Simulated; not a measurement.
# Antifluorite K2Se

Calculation: r²SCAN0 (PAW).

Settings: plane-wave cutoff 520 eV, 6×6×6 k mesh, Fermi–Dirac smearing 0.01 eV, scalar-relativistic PAW data made under PBE.

Cell: measured lattice: a = 7.6760 Å, b = 7.6760 Å, c = 7.6760 Å, α = 90.00°, β = 90.00°, γ = 90.00°.

For antifluorite K2Se, the band gap is 3.87 eV (on the SCF k mesh) (indirect) and the smallest direct gap on the k points sampled comes out as 3.99 eV.

Note: cell and atoms aren't relaxed at this level.

Spin–orbit coupling is not included.

The computed numbers hold no vibrational or temperature effects.

Computing time: very roughly 2.2 core-minutes.

The program is a quantum-chemistry and plane-wave code.
